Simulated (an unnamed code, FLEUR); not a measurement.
A FLEUR input for a self-consistent single point of LaGePd (C2/m, 6 atoms in the cell) (DFT, PBEsol, all-electron FLAPW (FLEUR), scalar-relativistic valence):

Input of the input generator:

```
scf LaGePd
&input film=f /
5.1679370000 -2.2387360000 -0.0000000000
5.1679370000 2.2387360000 -0.0000000000
-5.1656750000 0.0000000000 5.4666170000
1.8897261246
1.0 1.0 1.0

6
57 0.4664800000 0.4664800000 0.7060100000
57 0.5335200000 0.5335200000 0.2939900000
32 0.1607500000 0.1607500000 0.1107400000
32 0.8392500000 0.8392500000 0.8892600000
46 0.8143800000 0.8143800000 0.2781100000
46 0.1856200000 0.1856200000 0.7218900000

&comp jspins=1 /
&exco xctyp='PBEs' /
&kpt div1=5 div2=5 div3=3 /
&end /
```

```xml
<?xml version="1.0" encoding="UTF-8" standalone="no"?>
<fleurInput fleurInputVersion="0.39">
   <comment>
      scf LaGePd                                                                                          
   </comment>
   <calculationSetup>
      <cutoffs Kmax="4.4" Gmax="17.6" GmaxXC="17.6" numbands="0"/>
      <scfLoop itmax="60" minDistance="0.00001" maxIterBroyd="99" imix="Anderson" alpha="0.05" precondParam="0.0" spinf="2.0"/>
      <coreElectrons ctail="T" frcor="F" kcrel="0" coretail_lmax="0"/>
      <xcFunctional name="PBEs" relativisticCorrections="F"/>
      <magnetism jspins="1"/>
      <soc l_soc="F" theta="0.0" phi="0.0" spav="F"/>
      <expertModes spex="0" secvar="F"/>
      <geometryOptimization l_f="T" forcealpha="1.0" forcemix="BFGS" epsdisp="0.00001" epsforce="0.00001"/>
      <ldaU l_linMix="F" mixParam="0.05" spinf="1.0"/>
   </calculationSetup>
   <cell>
      <bzIntegration valenceElectrons="82.0" mode="gauss" fermiSmearingEnergy="0.00499791">
         <kPointListSelection listName="default-1"/>
         <!-- k-points included here -->
         <xi:include xmlns:xi="http://www.w3.org/2001/XInclude" href="kpts.xml"> </xi:include>
      </bzIntegration>
      <!-- symmetry operations included here -->
      <xi:include xmlns:xi="http://www.w3.org/2001/XInclude" href="sym.xml"> </xi:include>
      <bulkLattice scale="1.0">
         <bravaisMatrix>
            <row-1>    9.7659855591869498    -4.2305979052825053     0.0000000000000000</row-1>
            <row-2>    9.7659855591869498     4.2305979052825053     0.0000000000000000</row-2>
            <row-3>   -9.7617109986931041     0.0000000000000000    10.3304089580824776</row-3>
         </bravaisMatrix>
      </bulkLattice>
   </cell>
   <atomSpecies>
      <species name="Lanthanum (La)" element="La" atomicNumber="57">
         <mtSphere radius="2.68" gridPoints="925" logIncrement="0.014"/>
         <atomicCutoffs lmax="10" lnonsphr="8"/>
         <electronConfig flipSpins="F">
            <coreConfig>(1s1/2) (2s1/2) (2p1/2) (2p3/2) (3s1/2) (3p1/2) (3p3/2) (4s1/2) (3d3/2) (3d5/2) (4p1/2) (4p3/2) (4d3/2) (4d5/2)</coreConfig>
            <valenceConfig>(5s1/2) (5p1/2) (5p3/2) (6s1/2) (5d3/2) (5d5/2)</valenceConfig>
            <stateOccupation state="(5d3/2)" spinUp="0.2" spinDown="0.2"/>
            <stateOccupation state="(5d5/2)" spinUp="0.3" spinDown="0.3"/>
         </electronConfig>
         <energyParameters s="6" p="6" d="5" f="4"/>
         <lo type="SCLO" l="0" n="5" eDeriv="0"/>
         <lo type="SCLO" l="1" n="5" eDeriv="0"/>
      </species>
      <species name="Germanium (Ge)" element="Ge" atomicNumber="32">
         <mtSphere radius="2.24" gridPoints="773" logIncrement="0.016"/>
         <atomicCutoffs lmax="8" lnonsphr="6"/>
         <electronConfig flipSpins="F">
            <coreConfig>(1s1/2) (2s1/2) (2p1/2) (2p3/2) (3s1/2) (3p1/2) (3p3/2)</coreConfig>
            <valenceConfig>(4s1/2) (3d3/2) (3d5/2) (4p1/2) (4p3/2)</valenceConfig>
            <stateOccupation state="(4p1/2)" spinUp="0.3333333333333" spinDown="0.3333333333333"/>
            <stateOccupation state="(4p3/2)" spinUp="0.6666666666667" spinDown="0.6666666666667"/>
         </electronConfig>
         <energyParameters s="4" p="4" d="3" f="4"/>
         <lo type="HELO" l="2" n="4" eDeriv="0"/>
      </species>
      <species name="Palladium (Pd)" element="Pd" atomicNumber="46">
         <mtSphere radius="2.30" gridPoints="793" logIncrement="0.016"/>
         <atomicCutoffs lmax="10" lnonsphr="8"/>
         <electronConfig flipSpins="F">
            <coreConfig>(1s1/2) (2s1/2) (2p1/2) (2p3/2) (3s1/2) (3p1/2) (3p3/2) (4s1/2) (3d3/2) (3d5/2)</coreConfig>
            <valenceConfig>(4p1/2) (4p3/2) (5s1/2) (4d3/2) (4d5/2)</valenceConfig>
            <stateOccupation state="(5s1/2)" spinUp="0.5" spinDown="0.5"/>
            <stateOccupation state="(4d3/2)" spinUp="1.8" spinDown="1.8"/>
            <stateOccupation state="(4d5/2)" spinUp="2.7" spinDown="2.7"/>
         </electronConfig>
         <energyParameters s="5" p="5" d="4" f="4"/>
         <lo type="SCLO" l="1" n="4" eDeriv="0"/>
      </species>
   </atomSpecies>
   <atomGroups>
      <atomGroup species="Lanthanum (La)">
         <relPos label="                   1">.4664800000 .4664800000 -.2939900000</relPos>
         <relPos label="                   2">-.4664800000 -.4664800000 .2939900000</relPos>
         <force calculate="T" relaxXYZ="TTT"/>
      </atomGroup>
      <atomGroup species="Germanium (Ge)">
         <relPos label="                   3">.1607500000 .1607500000 .1107400000</relPos>
         <relPos label="                   4">-.1607500000 -.1607500000 -.1107400000</relPos>
         <force calculate="T" relaxXYZ="TTT"/>
      </atomGroup>
      <atomGroup species="Palladium (Pd)">
         <relPos label="                   5">-.1856200000 -.1856200000 .2781100000</relPos>
         <relPos label="                   6">.1856200000 .1856200000 -.2781100000</relPos>
         <force calculate="T" relaxXYZ="TTT"/>
      </atomGroup>
   </atomGroups>
   <output dos="F" band="F" slice="F">
      <checks vchk="F" cdinf="F"/>
      <bandDOS minEnergy="-.5*Htr" maxEnergy="0.5*Htr" sigma="0.015" storeEVData="T"/>
      <vacuumDOS vacdos="F" integ="F" star="F" nstars="0" locx1="0.0" locy1="0.0" locx2="0.0" locy2="0.0" nstm="0" tworkf="0.0"/>
      <unfoldingBand unfoldBand="F" supercellX="1" supercellY="1" supercellZ="1"/>
      <plotting iplot="0" polar="F">
         <plot TwoD="T" vec1="  1.0  0.0  0.0" vec2="  0.0  1.0  0.0" vec3="  0.0  0.0  1.0" zero="  0.0  0.0  0.0" file="plot"/>
      </plotting>
      <chargeDensitySlicing numkpt="0" minEigenval="0.0" maxEigenval="0.0" nnne="0" pallst="F"/>
      <specialOutput eonly="F"/>
      <magneticCircularDichroism mcd="F" energyLo="-10.0" energyUp="0.0"/>
   </output>
  <!-- We include the file relax.xml here to enable relaxations (see documentation) -->
  <xi:include xmlns:xi="http://www.w3.org/2001/XInclude" href="relax.xml"> <xi:fallback/> </xi:include>
</fleurInput>
```

Translate this input to the unnamed code.

This is the input that was run; spellings and numerical settings could be chosen otherwise.

Unnamed-code input:
```yaml
# LaGePd
crystal:
  lattice:
    - [5.16793700, -2.23873600, 0.00000000]
    - [5.16793700, 2.23873600, 0.00000000]
    - [-5.16567500, 0.00000000, 5.46661700]
  atoms:
    - { symbol: La, position: [0.46648000, 0.46648000, 0.70601000] }
    - { symbol: La, position: [0.53352000, 0.53352000, 0.29399000] }
    - { symbol: Ge, position: [0.16075000, 0.16075000, 0.11074000] }
    - { symbol: Ge, position: [0.83925000, 0.83925000, 0.88926000] }
    - { symbol: Pd, position: [0.81438000, 0.81438000, 0.27811000] }
    - { symbol: Pd, position: [0.18562000, 0.18562000, 0.72189000] }
kpoints:
  mp_grid: { grid: [5, 5, 3] }
hamiltonian:
  xc: pbesol
  pseudopotentials: { paw: { folder: ./paw }, kind: paw }
scf:
  occupations: { method: gaussian, width: 0.136 }
output:
  forces: true
  eigenvalues: true
  stress: true
```

Basis, cutoffs, solver keys and any potentials are the target program's own. This input uses DFT, PBEsol, plane waves, PAW files made with PBE.

The starting cell comes from a database of computed structures (which also holds hypothetical and non-ambient phases and stackings), without a prior relaxation at this level. For this run, on top of that: lattice scaled by 0.98.
